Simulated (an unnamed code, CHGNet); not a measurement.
Cubic perovskite CsSnI3 (cubic high-temperature phase): properties by level of theory

| level (code) | equilibrium lattice constant a (Å) | elastic constant C11 (GPa) | elastic constant C44 (GPa) | Voigt–Reuss–Hill shear modulus (GPa) |
|---|---|---|---|---|
| CHGNet 0.3.0 (CHGNet) | 6.336 | 11.1 | 0.2 | 0.7 |
| CHGNet-r²SCAN (CHGNet) | 6.269 | 16.1 | 0.8 | 1.5 |
| PBE (unnamed code) | 6.286 | 36.2 | 4.2 | 7.3 |
| PBEsol (unnamed code) | 6.136 | 42.3 | 4.4 | 8.3 |
| PBE0 (unnamed code) | 6.261 | 39.7 | 4.5 | 8.0 |

Caveats: the relaxation could not lower the start's symmetry, so the cell can be a saddle point above a distorted one (CHGNet 0.3.0, CHGNet-r²SCAN, PBE, PBEsol, PBE0). The unnamed code's density-functional and Hartree–Fock values are scalar-relativistic unless marked +SOC, with PAW data made under PBE.

Computed values are for the static lattice.

The unnamed code is a program for electronic structure.
